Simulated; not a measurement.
# Response to strain in Cs2SnI6

Base system: Cs2SnI6 (space group Fm-3m, No. 225).

```yaml
crystal:
  lattice:
    - [0.00000, 5.77512, 5.77512]
    - [5.77512, 0.00000, 5.77512]
    - [5.77512, 5.77512, 0.00000]
  atoms:
    - { symbol: Cs, position: [0.25000, 0.25000, 0.25000] }
    - { symbol: Cs, position: [0.75000, 0.75000, 0.75000] }
    - { symbol: Sn, position: [0.00000, 0.00000, 0.00000] }
    - { symbol: I, position: [0.75152, 0.24848, 0.24848] }
    - { symbol: I, position: [0.24848, 0.75152, 0.75152] }
    - { symbol: I, position: [0.24848, 0.75152, 0.24848] }
    - { symbol: I, position: [0.75152, 0.24848, 0.75152] }
    - { symbol: I, position: [0.24848, 0.24848, 0.75152] }
    - { symbol: I, position: [0.75152, 0.75152, 0.24848] }
```

Cartesian axes are those of the cell as printed.

Strains are applied to the cell and any free atomic positions relax; under biaxial strain the out-of-plane vector relaxes too.

Computed with DFT with PBEsol, PAW potentials and a 420 eV plane-wave cutoff, no spin-orbit coupling.

Only one of these has a band gap at this level of theory. Which?
A. isotropic strain −0.24 %
B. biaxial strain −3.47 %, plane normal [001], relaxed out of plane
C. biaxial strain −0.38 %, plane normal [001], relaxed out of plane
D. isotropic strain +5.47 %

D, isotropic strain +5.47 %. Computed: isotropic strain +5.47 %: 0.44 eV; isotropic strain −0.24 %: zero; biaxial strain −3.47 %, plane normal [001], relaxed out of plane: zero; biaxial strain −0.38 %, plane normal [001], relaxed out of plane: zero

Spin-orbit coupling, missing from the scalar runs, can matter with I. No phonon test of stability was made. The final runs are not spin-polarised. Real Cs2SnI6 is a semiconductor: the zero gaps here are a failure of PBEsol, which underestimates band gaps.
